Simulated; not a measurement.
# Unnamed-code run on FeSb (P6_3/mmc, 4 atoms in the cell): self-consistent single point

Computed with LDA (PW92), default PAW files made with PBE (plane waves; the unnamed code).

Input:

Unnamed-code input:
```yaml
# FeSb
crystal:
  lattice:
    - [3.99473600, 0.00000000, 0.00000000]
    - [-1.99736800, 3.45954200, 0.00000000]
    - [0.00000000, 0.00000000, 4.99466100]
  atoms:
    - { symbol: Fe, position: [0.00000000, 0.00000000, 0.00000000], spin: 4.0 }
    - { symbol: Fe, position: [0.00000000, 0.00000000, 0.50000000], spin: 4.0 }
    - { symbol: Sb, position: [0.66666700, 0.33333300, 0.25000000] }
    - { symbol: Sb, position: [0.33333300, 0.66666700, 0.75000000] }
basis:
  ecutwfc: 30.9 Ry
kpoints:
  mp_grid: { grid: [8, 8, 6] }
hamiltonian:
  xc: lda
  pseudopotentials: { kind: paw }
magnetization:
  spin_polarized: true
scf:
  occupations: { method: fermi_dirac, width: 0.0073 Ry }
output:
  forces: true
  eigenvalues: true
  stress: true
```

Output (repeated stretches shortened):

```
WARN the atoms were moved onto the symmetric positions of the space group found under crystal.symmetry.tolerance 1.0e-5 (fractional …
WARN dft: RAYON_NUM_THREADS=1 ignored (pool sized by the plan → 1); use --threads N
Pseudopotentials: kind: paw
Pseudopotential: Fe, paw, valence charge 16
Pseudopotential: Sb, paw, valence charge 15
Crystal: 4 atoms, lattice volume = 69.026 Å³
Basis set: ecut = 420.4159175005146 eV, 1385 PW (Γ)
Bands: 42, of which v1, the nominal top of the filled ones, is band 31 counted from 1 (30 counted from 0)
Symmetry: 24 space group operations
Space group: P63/mmc (ITA 194), of the structure as read, at distance tolerance 4.1e-5 Å
Magnetic group: BNS 194.263 (UNI 1493), of the structure as read, at distance tolerance 4.1e-5 Å
k-points: 40 of 384
PAW frozen core: Fe, regenerated for the run's functional, and the local potential with it
PAW frozen core: Sb, regenerated for the run's functional, and the local potential with it
Initial density: superposition of atomic densities (chi_scale 0.1, normalization cell)
Starting moments: Σ|m| = 8 μB on 2 of 4 sites
Initial wavefunctions: pseudopotential atomic-orbital guess
Eigensolver: davidson
Functional: x = slater, c = lda
iter 1 solved again at ethr=2.33e-3 eV; its pass at ethr=3.10e-3 eV (dr2=1.44e0 eV) is discarded
SCF iter   1: F=—  HF=-21511.170458 eV  |F-HF|=—  |Δ(HF+E_count)|=         —  Δρ=1.40e-1 (↑1.40e-1 ↓1.20e-1)  dr2=1.46e0  dr2_m=1.04e1  M=3.408 μB ∫|m|=3.918 μB  β_m=0.30  ethr=2.33e-3  ⟨swp⟩=1.1  Hψ=17885  notcnv=0
Mixer restart at iter 1: flushing history
all-band conjugate gradients solve this SCF's bands
preconditioner: auto → Kerker (q_TF=auto, 2.680 Å⁻¹)
spin=Collinear: Kerker preconditioning applied to the charge; magnetization (m = ρ↑ − ρ↓) channel mixes plain (no charge-response kernel on spin).
SCF iter   2: F=—  HF=-21510.878063 eV  |F-HF|=—  |Δ(HF+E_count)|=   2.92e-1  Δρ=9.92e-2 (↑9.26e-2 ↓9.92e-2)  dr2=1.38e0  dr2_m=5.67e0  M=3.256 μB ∫|m|=3.758 μB  β_m=0.65  ethr=2.33e-3  ⟨swp⟩=2.0  Hψ=4097  notcnv=0
SCF iter   3: F=—  HF=-21512.370104 eV  |F-HF|=—  |Δ(HF+E_count)|=    1.49e0  Δρ=5.55e-2 (↑5.55e-2 ↓1.79e-2)  dr2=8.42e-1  dr2_m=6.62e-1  M=2.297 μB ∫|m|=2.726 μB  β_m=0.60  ethr=2.23e-3  ⟨swp⟩=3.2  Hψ=7518  notcnv=0  defer=85
SCF iter   4: F=—  HF=-21511.775178 eV  |F-HF|=—  |Δ(HF+E_count)|=   5.95e-1  Δρ=8.16e-3 (↑5.71e-3 ↓8.16e-3)  dr2=2.39e-1  dr2_m=6.08e-3  M=2.190 μB ∫|m|=2.603 μB  β_m=0.69  ethr=1.36e-3  ⟨swp⟩=2.3  Hψ=7068  notcnv=0  defer=204
SCF iter   5: F=—  HF=-21511.709756 eV  |F-HF|=—  |Δ(HF+E_count)|=   6.54e-2  Δρ=1.26e-2 (↑3.09e-3 ↓1.26e-2)  dr2=1.12e-1  dr2_m=2.00e-2  M=2.184 μB ∫|m|=2.557 μB  β_m=0.84  ethr=3.86e-4  ⟨swp⟩=2.0  Hψ=4894  notcnv=0  defer=212
SCF iter   6: F=—  HF=-21511.771470 eV  |F-HF|=—  |Δ(HF+E_count)|=   6.17e-2  Δρ=9.12e-3 (↑3.33e-3 ↓9.12e-3)  dr2=8.70e-2  dr2_m=6.26e-3  M=2.256 μB ∫|m|=2.638 μB  β_m=0.92  ethr=1.80e-4  ⟨swp⟩=2.0  Hψ=4339  notcnv=0  defer=203
SCF iter   7: F=—  HF=-21511.779232 eV  |F-HF|=—  |Δ(HF+E_count)|=   7.76e-3  Δρ=1.40e-3 (↑4.47e-4 ↓1.40e-3)  dr2=1.10e-3  dr2_m=4.10e-4  M=2.316 μB ∫|m|=2.711 μB  β_m=0.96  ethr=1.40e-4  ⟨swp⟩=2.0  Hψ=4655  notcnv=0  defer=201
SCF iter   8: F=—  HF=-21511.779654 eV  |F-HF|=—  |Δ(HF+E_count)|=   4.23e-4  Δρ=3.29e-4 (↑3.29e-4 ↓1.62e-4)  dr2=8.57e-5  dr2_m=2.82e-5  M=2.332 μB ∫|m|=2.730 μB  β_m=0.92  ethr=1.77e-6  ⟨swp⟩=2.3  Hψ=5694  notcnv=0  defer=200
SCF iter   9: F=—  HF=-21511.779632 eV  |F-HF|=—  |Δ(HF+E_count)|=   2.20e-5  Δρ=1.12e-4 (↑8.58e-5 ↓1.12e-4)  dr2=3.58e-5  dr2_m=1.81e-7  M=2.335 μB ∫|m|=2.733 μB  β_m=0.96  ethr=1.38e-7  ⟨swp⟩=2.1  Hψ=4690  notcnv=0  defer=200
SCF iter  10: F=—  HF=-21511.779632 eV  |F-HF|=—  |Δ(HF+E_count)|=   8.54e-7  Δρ=4.91e-5 (↑1.32e-5 ↓4.91e-5)  dr2=2.77e-6  dr2_m=2.44e-7  M=2.334 μB ∫|m|=2.733 μB  β_m=0.98  ethr=5.77e-8  ⟨swp⟩=2.0  Hψ=3664  notcnv=0  defer=200
SCF iter  11: F=—  HF=-21511.779631 eV  |F-HF|=—  |Δ(HF+E_count)|=   1.68e-7  Δρ=1.50e-5 (↑1.00e-5 ↓1.50e-5)  dr2=4.65e-7  dr2_m=4.68e-9  M=2.334 μB ∫|m|=2.732 μB  β_m=0.99  ethr=4.47e-9  ⟨swp⟩=2.0  Hψ=4149  notcnv=0  defer=200
SCF iter  12: F=—  HF=-21511.779631 eV  |F-HF|=—  |Δ(HF+E_count)|=   9.16e-9  Δρ=4.17e-6 (↑3.06e-6 ↓4.17e-6)  dr2=3.51e-8  dr2_m=2.23e-10  M=2.334 μB ∫|m|=2.732 μB  β_m=0.99  ethr=7.51e-10  ⟨swp⟩=2.0  Hψ=3745  notcnv=0  defer=200
SCF iter  13: F=-21511.779631 eV  HF=-21511.779631 eV  |F-HF|=4.02e-9  |Δ(HF+E_count)|=   3.16e-9  Δρ=1.39e-6 (↑9.84e-7 ↓1.39e-6)  dr2=4.36e-9  dr2_m=2.92e-11  M=2.334 μB ∫|m|=2.732 μB  ethr=5.66e-11  ⟨swp⟩=7.6  Hψ=12886  notcnv=0
SCF 1 converged in 13 iterations: F = -21511.779631 eV  dr2 = 4.36e-9
SCF converged after 13 iterations
Magnetization: 2.3339 μB (32.1669 up, 29.8331 down)
Absolute magnetization: 2.7334 μB (∫|ρ↑−ρ↓|, with the PAW one-centre terms)
Spin contamination: 0.0621 ħ² per cell (⟨S²⟩ above its minimum at these occupations)
Per-site moments (μB) at R_I (Å): [(1.2349527804338265, 1.03014883125), (1.2349527804338258, 1.03014883125), (-0.045441206018021235, 1.0818569503255946), (-0.045441206018021194, 1.0818569503255946)]
Free energy (F): -21511.779631 eV
Harris-Foulkes:  -21511.779631 eV  (|F-HF|=4.02e-9)
Internal energy: -21511.651677 eV  (E = F + TS)
E sigma→0 (E₀):  -21511.715654 eV
Entropy (-TS):   -0.127954 eV (-31.989 meV/atom)
Fermi energy:    14.951793 eV
--- Per-component energies (eV) ---
  E_band       = -710.346659
  E_kinetic    = 1130.604490
  E_local      = -7779.455504  (includes V_loc(G=0)·N_el)
  E_nonlocal   = 1182.793602
  E_hartree    = 3428.499442
  E_xc         = -512.771439
  E_vxc        = -501.679088  (∫ρ·V_xc dr)
  E_paw        = -11471.058157  (= ΣΔE_a)
  E_vpaw       = -1599.605171  (= ΣTr[D̂ρ^β])
  E_aug_tail   = 0.001589  (compensation charges beyond the density's cutoff)
  E_ewald      = -7492.186418
  E_core_change = 1.920718  (= ΣΔE_core)
  E_smearing   = -0.127954  (= −TS)
  E_closure    = 0.000000  (closes the sum)
  Σ components = -21511.779631   (vs F -21511.779631, Δ=0.00e0)
--- Forces (eV/Å), atoms counted from 1 ---
  atom   1  Fe     0.00000000    -0.00000000    -0.00000000
   [... zero for the other atoms too ...]
  max |Σ_I F_I| component: 1.85e-17 eV/Å
--- Stress (GPa, compression-positive) ---
       -7.921976       0.000000       0.000000
       -0.000000      -7.921976       0.000000
        0.000000       0.000000      -7.640395
  P = ⅓ Tr σ = -7.8281 GPa (-78.281 kbar)
  The stress holds the Pulay correction. Without it, at fixed plane waves, as pw.x and ABINIT print it: P = -7.9260 GPa
--- Band table (eV; the first three rows and the last of 80) ---
  k-point 0 ↑: bands = ["-71.5283", "-71.4980", "-38.3200", "-38.0652", "-37.9040", "-37.9040", "-37.8765", "-37.8765", "-13.9144", "-13.9144", "-13.8912", "-13.8692", "-13.8462", "-13.8462", "-13.8299", "-13.8299", "-13.8271", "-13.8271", "2.2476", [...]
  k-point 1 ↑: bands = ["-71.5263", "-71.5001", "-38.3031", "-38.0825", "-37.9022", "-37.9022", "-37.8784", "-37.8784", "-13.9114", "-13.9114", "-13.8896", "-13.8705", "-13.8558", "-13.8558", "-13.8257", "-13.8257", "-13.8247", "-13.8247", "2.4139", [...]
  k-point 2 ↑: bands = ["-71.5207", "-71.5056", "-38.2569", "-38.1294", "-37.8972", "-37.8972", "-37.8834", "-37.8834", "-13.9027", "-13.9027", "-13.8852", "-13.8741", "-13.8724", "-13.8724", "-13.8225", "-13.8225", "-13.8201", "-13.8201", "2.9087", [...]
  k-point 39 ↓: bands = ["-70.1604", "-70.1604", "-36.7440", "-36.7440", "-36.6502", "-36.6502", "-36.6495", "-36.6495", "-13.9127", "-13.9127", "-13.8968", "-13.8968", "-13.8700", "-13.8700", "-13.8395", "-13.8395", "-13.8341", "-13.8341", [...]
```

The run converged in 13 iterations.

The starting cell comes from a database of computed structures (which also holds hypothetical and non-ambient phases and stackings), without a prior relaxation at this level. Its lattice was rescaled by up to half a per cent. Spin-orbit coupling is off. The magnetic order is the one reached from the typed start; others were not searched systematically. With a pressure of about -8 GPa the cell is away from its equilibrium volume at this level. The unnamed code's pressure includes its estimate of the finite-basis (Pulay) stress.
